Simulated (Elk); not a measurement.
**Short convergence ladders for Ge (R-3m, 2 atoms in the cell)**

```
CELL_PARAMETERS angstrom
      0.00000     2.84314     2.84314
      2.84314     0.00000     2.84314
      2.84314     2.84314     0.00000
ATOMIC_POSITIONS crystal
  Ge 0.00508 0.00508 0.00508
  Ge 0.25000 0.25000 0.25000
```

Base method: PBE, all-electron FP-LAPW, Elk's shipped species files, default APW+lo basis (Elk 10.2.4).

Base settings: xctype = 20; rgkmax = 7; stype = 3; swidth = 0.000367493 Ha; ngridk = 5 5 5; rmtscf = 0.89.

Core times come from one kind of shared machine, to one figure; runs under 30 s give none.

**The k-point mesh at a smearing width of 0.05 eV**

In this ladder: swidth = 0.00183747 Ha.

The second cell is the first with its lattice scaled by 0.98.

Only quantities that move along the ladder and can be compared are tabulated.

```tsv
ngridk	free energy less the last step's (meV/atom)	energy of the compressed cell less the first (meV/atom)	core time / last (rough)
4 4 4	125.19	56.75	–
5 5 5	49.76	51.08	–
6 6 6	24.49	44.39	–
8 8 8	6.09	47.79	–
9 9 9	3.30	45.91	–
11 11 11	0.40	48.37	0.3
13 13 13	0.07	46.78	0.5
16 16 16	-0.02	47.03	0.6
20 20 20	0.00	46.23	1
```

From 8 8 8 on, the energy of the compressed cell less the first scatters by up to about 2 meV/atom from step to step without a clear trend, so it singles out no mesh at that tolerance.

Coarsest ngridk that holds the free energy within 2 meV/atom of the last step, with all finer ones: 11 11 11, at about 0.3 of the last step's time; the step before is off by 3.3 meV/atom.

**The width of Gaussian smearing**

In this ladder: stype = 0; ngridk = 8 8 8.

Narrow widths need finer meshes than wide ones, so the last steps can hold mesh noise.

Only quantities that move along the ladder and can be compared are tabulated; pressure and forces are left out, as mesh noise rules them at narrow widths.

```csv
swidth,total energy (no entropy term) less the last step's (meV/atom)
0.0367493 Ha,51.78
0.0183747 Ha,5.91
0.0110248 Ha,1.78
0.00734986 Ha,0.61
0.00367493 Ha,0.03
0.00183747 Ha,0.00
```

Widest swidth that holds the total energy (no entropy term) within 1 meV/atom of the last step, with all finer ones: 0.00734986 Ha; the step before is off by 1.8 meV/atom.

On the base run: the starting cell has typed, rounded lattice constants, without a prior relaxation at this level. Its lattice was rescaled by up to half a per cent. One atom was moved a little off its site on purpose. Values depend on the basis (sphere radii, cutoffs, local orbitals), which need not be converged.

Left out of this page: 2 runs of the series outside the window shown, repeating another row's setting, or not comparable.
